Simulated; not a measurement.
Be: element substitutions

Consider Be in the hcp (Mg type) structure (space group P6_3/mmc, No. 194; a = 2.257 Å, c = 3.553 Å).

Each row replaces one element on all its sites; cell and atoms are relaxed.

Method: Kohn–Sham DFT with the PBEsol functional, run with PAW and 420 eV plane waves, no spin-orbit coupling, earlier PAW set.

Candidates:
(a) Be → Ba
(b) Be → Al
(c) Be → Zn
(d) Be → Lu

Before the change:

```
Item               Value
---------------  -------
Volume per atom  7.83 Å³
```

### Question
Order them by volume per atom, highest first.

### Answer
(a) Be → Ba (57.92 Å³), (d) Be → Lu (27.49 Å³), (b) Be → Al (16.32 Å³), (c) Be → Zn (14.01 Å³)

Stability against distortions was not tested. Ba is bcc at ambient pressure and takes the hcp form under pressure; here hcp Ba is relaxed at zero pressure. For Al in this form, whether it has been made was not checked. This is not the structure that Al has at room temperature and ambient pressure.
